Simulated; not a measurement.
Data:

End structure of the (100) surface of zinc-blende CdTe in its 1x1 cell (cut with top plane Cd, bottom plane Cd), relaxed from an ideal cut (the real face may reconstruct), outermost plane spacing 1.66 Å in the ideal cut (one of several cuts of this face), with 1 Cd a cell over the bulk's ratio:

```yaml
crystal:
  lattice:
    - [4.68105, 0.00000, 0.00000]
    - [0.00000, 4.68105, 0.00000]
    - [0.00000, 0.00000, 29.50000]
  atoms:
    - { symbol: Cd, position: [0.50000, 0.50000, 0.27160] }
    - { symbol: Te, position: [0.50000, 0.00000, 0.32975] }
    - { symbol: Cd, position: [0.00000, 0.00000, 0.38739] }
    - { symbol: Te, position: [0.00000, 0.50000, 0.44371] }
    - { symbol: Cd, position: [0.50000, 0.50000, 0.50000] }
    - { symbol: Te, position: [0.50000, 0.00000, 0.55629] }
    - { symbol: Cd, position: [0.00000, 0.00000, 0.61261] }
    - { symbol: Te, position: [0.00000, 0.50000, 0.67025] }
    - { symbol: Cd, position: [0.50000, 0.50000, 0.72840] }
```

Slab: 9 atoms, Cd5Te4, 13.2 Å thick at the start; k 6x6x1, smearing 0.025 eV, dipole-corrected; all atoms relaxed; start symmetry kept, larger cells not searched; no spin (no spin-polarised run to compare, though such a face may carry moments), no spin-orbit, no U. The slab shows no gap over 0.04 eV on its mesh.

What is the computed work function of the top face (PBE)?

4.04 eV

What ionisation potential (bulk valence edge below the top vacuum level) does PBE give?

4.83 eV
